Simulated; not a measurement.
AlP (Imm2), PBEsol with spin-orbit coupling, rigid bands: Condition of this run: uniaxial stress along [110] of 1 GPa (compression positive) (the target of the relaxation). band gap 1.37 eV, N_c = 1.23e19 cm⁻³ and N_v = 2.59e19 cm⁻³ at 300 K, conductivity masses along z (a = (-0.01, 2.72, 2.75) Å; b = (2.72, -0.01, 2.75) Å; c = (2.71, 2.71, 0.00) Å) of 0.280 mₑ (electrons) and 0.700 mₑ (holes). Take k_BT = 0.02585 eV.

Task: A film of it is 8 nm thick, with its normal along the direction named. Estimate the confinement energies in an infinite well.

Result: ħ²π²/(2m t²) = 0.376 eV·nm²/(m/mₑ × t²) gives 21.0 meV for electrons and 8.39 meV for holes, so the gap would widen to about 1.40 eV. Finite barriers and nonparabolic bands lower this, and with several valleys or bands the heaviest mass along the normal sets the lowest level, not this average.

Task: What thermal injection velocity √(2k_BT/πm) limits a ballistic channel along the direction named?

Result: 1.02e7 cm/s for electrons and 6.43e6 cm/s for holes, a ratio of √(m_h/m_e) = 1.58, for dilute carriers.

Task: What built-in voltage has an abrupt junction with N_A = 1e16 and N_D = 1e17 cm⁻³, all dopants ionised?

Result: V_bi = E_g/e − (k_BT/e) ln(N_c N_v/(N_A N_D)) = 1.37 − 0.02585 × 12.67 = 1.04 V. It follows the computed gap one for one.

Rigid, parabolic bands with the computed gap; masses take one relaxation time for all states.
